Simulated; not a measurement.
**Sn: pressure 1.8 GPa**

Base system: Sn (space group I4_1/amd, No. 141; a = 5.8329 Å, c = 3.1581 Å).

Perturbation: a hydrostatic pressure of 1.8 GPa.

The values are results of PBEsol (plane waves to 420 eV, PAW, without spin-orbit coupling), not measurements. Settings: 17×17×17 k-points, 0.05 eV Fermi–Dirac smearing.

```json
[
 {"quantity": "volume per atom", "base": "26.86 Å³", "changed": "26.07 Å³", "shift": "-0.79 Å³"},
 {"quantity": "density", "base": "7.34 g/cm³", "changed": "7.56 g/cm³", "shift": "+0.22 g/cm³"},
 {"quantity": "lattice parameter a", "base": "5.833 Å", "changed": "5.775 Å", "shift": "-0.058 Å"},
 {"quantity": "lattice parameter c", "base": "3.158 Å", "changed": "3.127 Å", "shift": "–"},
 {"quantity": "enthalpy H = E + PV relative to the base's energy", "base": "–", "changed": "+0.30 eV/atom", "shift": "–"},
 {"quantity": "band gap", "base": "zero", "changed": "zero", "shift": "–"}
]
```

Final structure:

```
Sn
1.0
   -2.88744     2.88744     1.56362
    2.88744    -2.88744     1.56362
    2.88744     2.88744    -1.56362
Sn
2
Direct
  0.75000   0.25000   0.50000
  0.00000   0.00000   0.00000
```

Load acts through the strain it causes; cell and atoms are relaxed under it. Stability against distortions was not tested.

The program is an electronic-structure code.
